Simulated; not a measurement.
Band gap of 1T (CdI2-type) MgBr2 at several levels of theory

No measured value is used here.

```
level (code)     value (eV)  cell (Å³/atom)
---------------  ----------  --------------
LDA           4.15           24.99
PBEsol        4.42           27.82
r²SCAN        5.27           27.96
HSE06         5.77           30.59
PBE0           ___           27.96
```

**Question.** What belongs in the gaps?

**Answer.** 
- PBE0, value (eV): 6.37

Computed values are for a static lattice. Levels without +SOC have no spin–orbit coupling; where heavier elements are present it shifts gaps, mostly down, and can invert bands.  LDA, PBEsol, r²SCAN, HSE06, PBE0: the gap is read on the k mesh or supercell of the run alone and can be too large. LDA, PBEsol, r²SCAN, HSE06, PBE0: the cell comes from a level without a dispersion term, which matters for the spacing of layers, chains or molecules. Values are at the level's own equilibrium cell; PBE0 at the r²SCAN cell. K meshes differ between the levels. The program's density-functional and Hartree–Fock values are scalar-relativistic unless marked +SOC, with PAW data made under PBE.
